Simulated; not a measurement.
Reference: ZrO2 (Fm-3m), PBEsol, rigid bands (plane waves, PAW, scalar-relativistic); axes and stresses refer to this cell.

```
CELL_PARAMETERS angstrom
      0.00000     2.53205     2.53205
      2.53205     0.00000     2.53205
      2.53205     2.53205     0.00000
ATOMIC_POSITIONS crystal
  Zr 0.00000 0.00000 0.00000
  O  0.25000 0.25000 0.25000
  O  0.75000 0.75000 0.75000
```

The Seebeck coefficient, p-type 1e19 cm⁻³ comes out as 432 μV/K and the electron conductivity mass is 0.92 mₑ. The hole conductivity mass is 0.72 mₑ.

**Question.** Change: spin-orbit coupling switched on. What happens to Seebeck coefficient, p-type 1e19 cm⁻³, electron conductivity mass, hole conductivity mass?

**Answer.** Seebeck coefficient, p-type 1e19 cm⁻³ moves little, to 432 μV/K; electron conductivity mass moves little, to 0.92 mₑ; hole conductivity mass moves little, to 0.72 mₑ.

Masses are for dilute carriers at 300 K, harmonic means over directions unless an axis is named. Seebeck coefficients are for the stated density at 300 K, with one relaxation time for all states and whether or not that doping can be reached. Spin-orbit coupling is left out unless a row names it. 

ZrO2 (Fm-3m) is not the form stable at room temperature and pressure; it is a metastable, high-pressure, high- or low-temperature or hypothetical form.
